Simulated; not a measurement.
For SrHfN2 (model structure, started from the MgZrN2 type, I4₁/amd, No. 141, 8 atoms in the primitive cell; a and c are those of the conventional cell), PBE-D3(BJ) (PAW) gives:

| Item | Value |
|---|---|
| lattice constant a | 4.843 Å |
| lattice parameter c | 9.762 Å |
| cohesive energy | 6.07 eV/atom |

Q: What does r²SCAN (plane waves, PAW) give for the same quantities?

A: 
- lattice constant a: 4.866 Å (goes up by 0.5 %)
- lattice parameter c: 9.789 Å (goes up by 0.3 %)
- cohesive energy: 5.78 eV/atom (falls by 0.29 eV/atom)

Changes are worked out from the printed values.

Unless a cell is named, each level is at its own relaxed cell (PBE-D3(BJ) 14.31, r²SCAN 14.49 Å³/atom).

Levels without +SOC leave out spin–orbit coupling, which shifts energies and cells of such heavy elements.

The program's density-functional and Hartree–Fock values are scalar-relativistic unless marked +SOC, with PAW data made under PBE.

A model structure was made by putting elements into a prototype or built by hand; it is no filed structure, need not be a known phase, and can be a saddle point held by its symmetry.

The program is a code for electronic structure.
